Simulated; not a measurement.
Data:

```yaml
crystal:
  lattice:
    - [6.24657, -0.02854, 0.00859]
    - [-0.01994, 4.34892, 0.02851]
    - [0.01401, 0.06655, 10.03121]
  atoms:
    - { symbol: Sn, position: [0.78429, 0.75005, 0.91632] }
    - { symbol: Sn, position: [0.21571, 0.24995, 0.08368] }
    - { symbol: Sn, position: [0.71640, 0.26288, 0.41623] }
    - { symbol: Sn, position: [0.28360, 0.73712, 0.58377] }
    - { symbol: Cl, position: [0.59150, 0.74634, 0.14028] }
    - { symbol: Cl, position: [0.40850, 0.25366, 0.85972] }
    - { symbol: Cl, position: [0.90729, 0.25211, 0.64032] }
    - { symbol: Cl, position: [0.09271, 0.74789, 0.35968] }
    - { symbol: F, position: [0.60365, 0.75027, 0.48076] }
    - { symbol: F, position: [0.39635, 0.24973, 0.51924] }
    - { symbol: F, position: [0.89659, 0.24987, 0.98068] }
    - { symbol: F, position: [0.10341, 0.75013, 0.01932] }
```

No spin polarisation.

The values are results of PBEsol, spin-orbit coupling left out, earlier PAW set, not measurements. k-mesh 5×6×3 (Γ-centred); smearing 0.05 eV (Fermi–Dirac).

Problem. Estimate the band gap.

Solution. 3.21 eV.

Problem. Predict the gap character.

Solution. Nominally indirect, Γ–Z (50 % along) → Γ–Z (67 % along), that is k = (0, −0.25, 0) → (0, −0.33, 0) in the reciprocal basis of the cell above. In effect it is nearly direct: on the k-points sampled, the smallest direct gap is 3.213 eV against 3.206 eV for the indirect one.

The cells carry an imposed strain or load. No phonon test of stability was made. The cell was made from SnClF (space group Pnma, No. 62) by this change: strain tensor (xx, yy, zz, yz, xz, xy) = (+1.76, +1.44, +0.23, +0.67, +0.14, −0.47) %.
